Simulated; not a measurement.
Start of a relaxation of Co, three planes-slab on fcc Rh, six planes-slab (a run towards one local minimum of the spacing) (facing atoms over hollows or bridges; layers strained to one cell; started ferromagnetic):

```
CELL_PARAMETERS angstrom
      2.66548     0.00000     0.00000
     -1.33274     2.30838     0.00000
      0.00000     0.00000    35.23200
ATOMIC_POSITIONS crystal
  Rh 0.33333 0.66667 0.25545
  Rh 0.66667 0.33333 0.31779
  Rh 0.00000 0.00000 0.38013
  Rh 0.33333 0.66667 0.44247
  Rh 0.66667 0.33333 0.50481
  Rh 0.00000 0.00000 0.56715
  Co 0.33333 0.66667 0.63102
  Co 0.66667 0.33333 0.68778
  Co 0.33333 0.66667 0.74455
```
Starting moments (μB, in the order of the record's atoms Rh Rh Rh Rh Rh Rh Co Co Co): 0.0 0.0 0.0 0.0 0.0 0.0 1.7 1.7 1.7.

Level of theory: PBE+D3(BJ) (plane waves to 420 eV, PAW). No spin–orbit coupling; the geometry lies near a switch of the D3 term's coordination numbers. Its k-point mesh 18×18×1, Fermi–Dirac width 0.05 eV. A dipole correction is on.

Held fixed: the whole cell; x and y of atoms 8, 9 are held; free forces relaxed under 0.012 eV/Å.

### Question
What does it relax into, and how much energy is released?

### Answer
The energy falls by 0.143 eV, and the end has space group P3m1, which the start had and the run cannot lower; the largest move of an atom within the cell is 0.310 Å (Co9).

```
CELL_PARAMETERS angstrom
      2.66548     0.00000     0.00000
     -1.33274     2.30838     0.00000
      0.00000     0.00000    35.23200
ATOMIC_POSITIONS crystal
  Rh 0.33333 0.66667 0.25851
  Rh 0.66667 0.33333 0.32029
  Rh 0.00000 0.00000 0.38227
  Rh 0.33333 0.66667 0.44493
  Rh 0.66667 0.33333 0.50715
  Rh 0.00000 0.00000 0.57021
  Co 0.33333 0.66667 0.62872
  Co 0.66667 0.33333 0.68335
  Co 0.33333 0.66667 0.73574
```
Starting moments (μB, in the order of the record's atoms Rh Rh Rh Rh Rh Rh Co Co Co): 0.0 0.0 0.0 0.0 0.0 0.0 1.7 1.7 1.7.
